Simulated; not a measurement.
BaTe (Fm-3m): electron mass 0.365 mₑ, hole mass 0.500 mₑ, dielectric constants ε∞ = 6.44 and ε₀ = 12.7, effective LO phonon energy 17.3 meV (band masses from the program with PBEsol with spin-orbit coupling, rigid bands, cell and atoms relaxed with PBEsol; dielectric constants and zone-centre modes from the program with LDA on its own relaxed cell).

Estimate a shallow donor's binding energy, its radius and the Mott density in the hydrogenic model.

E_d = 13.606 eV × m/ε₀² = 30.8 meV and a = 0.0529 nm × ε₀/m = 1.84 nm; n^(1/3) a = 0.26 gives 2.8e18 cm⁻³. The orbit spans many cells, so the model is sensible.

Bracket the exciton binding energy.

The reduced mass is 0.211 mₑ, which gives 17.8 meV with ε₀ and 69.2 meV with ε∞. Both lie over the phonon energy, so the ions can't follow and ε∞ is the better guide.

Isotropic masses (harmonic means over directions) and a parabolic band; the masses carry the functional's gap error.

Formula and space group known from diffraction (Crystallography Open Database), not checked to be the room-temperature form: BaTe (Fm-3m).
